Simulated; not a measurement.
The parent structure is InP in the zinc blende structure (space group F-43m, No. 216; a = 5.8788 Å).

One thing is altered: every In is replaced by Al, then cell and atoms are relaxed.

Levels (PAW, earlier PAW set): PBEsol (420 eV, without spin-orbit coupling); r2SCAN (500 eV, spin-orbit coupling left out).

The geometry is relaxed with PBEsol.

PBEsol pressure: 0.00 GPa
PBEsol width of the top valence band: 2.84 eV
PBEsol band gap: 1.45 eV
PBEsol electron mass: 0.24, 0.24, 0.77 mₑ (at X)

**Question.** What does r2SCAN give at this geometry for the pressure, width of the top valence band, band gap and electron mass?

**Answer.** The pressure goes from zero to 0.40 GPa; the width of the top valence band goes up by 0.03 eV to 2.87 eV; the band gap goes up by 0.47 eV (1.45 eV → 1.92 eV); the electron mass (principal values) changes from 0.24, 0.24, 0.77 mₑ (at X) to 0.25, 0.25, 0.76 mₑ (at X).

Single points use the geometry relaxed with PBEsol. Their cutoffs differ, which shifts pressures a little. Effective masses come from finite differences of ±0.01 Å⁻¹. Whether these cells are dynamically stable was not tested.
